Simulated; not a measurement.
RbH (Fm-3m): ε∞ = 3.138, static ε₀ = 7.804, effective LO energy 94.2 meV, hole mass 1.10 mₑ (band masses from PBE, rigid bands run with cell and atoms relaxed with PBE; dielectric constants and zone-centre modes from LDA on its own relaxed cell).

Work out the Fröhlich coupling α = (1/ε∞ − 1/ε₀) √(m Ry/ħω_LO) and say whether the coupling is weak, intermediate or strong.

1/ε∞ − 1/ε₀ = 0.191 and √(m × 13.606 eV/ħω) = 12.6, so α = 2.40; in weak coupling the polaron mass is about m(1 + α/6). No mobility is given: intermediate coupling to a stiff mode, where neither simple mobility formula holds.

Model: isotropic Fröhlich coupling of one parabolic band to one effective longitudinal optical (LO) phonon, from the dielectric constants and phonon modes at the zone centre, chosen so that α equals the sum over the polar modes. Acoustic, nonpolar, intervalley and impurity scattering are left out, and they lower the mobility further; with several valleys or bands the averaged mass is a rough stand-in. Semilocal functionals tend to overestimate ε∞, which makes α low and the mobility high.

Formula and space group known from diffraction (Crystallography Open Database), not checked to be the room-temperature form: RbH (Fm-3m).
